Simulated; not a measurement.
Take TiC in the rock salt structure (space group Fm-3m, No. 225; a = 4.333 Å; relaxed with 0.1 eV smearing) as the base. Axes: x, y, z lie along the cube axes.

Calculations: PBE, PAW, 420 eV (no spin-orbit coupling).

For the base:

The volume per atom is 10.17 Å³.

It is then changed as follows: tensile biaxial strain of 0.50 % in the plane normal to [001], as in epitaxy on a mismatched substrate; the out-of-plane cell vector and the atoms relax.

Q: What happens to the energy relative to the base?

A: The energy grows by 0.9 meV/atom.

Q: What happens to the volume per atom?

A: The volume per atom increases by 0.08 Å³, from 10.17 Å³ to 10.25 Å³.

Q: How does this affect the in-plane stress?

A: The mean in-plane stress (compression positive) comes out as -2.8 GPa.

Stability against distortions was not tested. The final runs are not spin-polarised.
